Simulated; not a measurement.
AlB2-type AlB2: PBE at its full settings (plane-wave cutoff 520 eV, 24×24×18 k mesh (along the axes of the cell as run), Fermi–Dirac smearing 0.05 eV, scalar-relativistic PAW data made under PBE) and at cheaper ones, in a cell of 3 atoms with Γ-centred meshes.

```json
[
 {"level and setting": "PBE", "lattice constant a (Å)": "3.007", "c axis length (Å)": "3.290", "bulk modulus B0 (GPa)": "178"},
 {"level and setting": "PBE (200 eV cutoff)", "lattice constant a (Å)": "3.029", "c axis length (Å)": "3.297", "bulk modulus B0 (GPa)": "167"},
 {"level and setting": "PBE (250 eV cutoff)", "lattice constant a (Å)": "3.013", "c axis length (Å)": "3.303", "bulk modulus B0 (GPa)": "172"},
 {"level and setting": "PBE (300 eV cutoff)", "lattice constant a (Å)": "3.009", "c axis length (Å)": "3.304", "bulk modulus B0 (GPa)": "176"},
 {"level and setting": "PBE (Γ point alone)", "lattice constant a (Å)": "2.770", "c axis length (Å)": "5.438", "bulk modulus B0 (GPa)": "121"},
 {"level and setting": "PBE (2×2×2 k mesh)", "lattice constant a (Å)": "2.982", "c axis length (Å)": "3.448", "bulk modulus B0 (GPa)": "180"},
 {"level and setting": "PBE (4×4×4 k mesh)", "lattice constant a (Å)": "3.006", "c axis length (Å)": "3.292", "bulk modulus B0 (GPa)": "195"},
 {"level and setting": "PBE (6×6×6 k mesh)", "lattice constant a (Å)": "3.000", "c axis length (Å)": "3.325", "bulk modulus B0 (GPa)": "181"},
 {"level and setting": "PBE (Fermi-Dirac smearing of 0.3 eV)", "lattice constant a (Å)": "3.008", "c axis length (Å)": "3.296", "bulk modulus B0 (GPa)": "176"}
]
```

Largest shifts from the full settings: lattice constant a -7.88 % (PBE (Γ point alone)), against a difference of +0.03 % of the full result from the reference 3.006 Å (measured, 300 K, not corrected to a static lattice, Al-deficient sample, Al0.89B2; as tabulated in Loa et al. (2002), arXiv:cond-mat/0206051); lattice parameter c +65 % (PBE (Γ point alone)), against a difference of +1.08 % of the full result from the reference 3.255 Å (measured, 300 K, no zero-point or thermal correction, Al-deficient sample, Al0.89B2; as tabulated in Loa et al. (2002), arXiv:cond-mat/0206051); bulk modulus -32 % (PBE (Γ point alone)), against a difference of +4.7 % of the full result from the reference 170 ± 1 GPa (measured, 300 K, not corrected to a static lattice, Al-deficient sample, Al0.89B2; as tabulated in Loa et al. (2002), arXiv:cond-mat/0206051).

The program's density-functional and Hartree–Fock values are scalar-relativistic unless marked +SOC, with PAW data made under PBE.

Run with cheap settings on purpose, which may leave them unconverged: PBE (200 eV cutoff), PBE (250 eV cutoff), PBE (2×2×2 k mesh), PBE (300 eV cutoff), PBE (4×4×4 k mesh), PBE (6×6×6 k mesh), PBE (Fermi-Dirac smearing of 0.3 eV), PBE (Γ point alone).

The program is a quantum-chemistry and plane-wave code.
